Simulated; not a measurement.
The reference is AlAs in the zinc blende structure (space group F-43m, No. 216).

```xyz
2
Lattice="0.0000 2.8390 2.8390 2.8390 0.0000 2.8390 2.8390 2.8390 0.0000" Properties=species:S:1:pos:R:3 pbc="T T T"
As     4.2585     4.2585     4.2585
Al     0.0000     0.0000     0.0000
```

Level of theory: r2SCAN, no SOC.

For the base:

| Property | Value |
|---|---|
| Gap between the host's bands | 1.82 eV |

Perturbation: hole doping at 7.0×10^21 cm⁻³ (0.320 per cell), with a uniform compensating background at fixed cell and a 300 K Fermi–Dirac width.

Q: Estimate the effect on the Fermi level from band edge.

A: The Fermi level relative to the doped band's edge (positive inside the band; to 0.05 eV) amounts to +0.60 eV.

Q: How does this affect the gap between the host's bands?

A: The gap between the host's bands goes up by 0.24 eV, from 1.82 eV to 2.06 eV.

Charged cell with a jellium background: band edges are those of the host's band count, energies are not comparable with the neutral cell, and many-body gap narrowing is missing. No phonon test of stability was made.
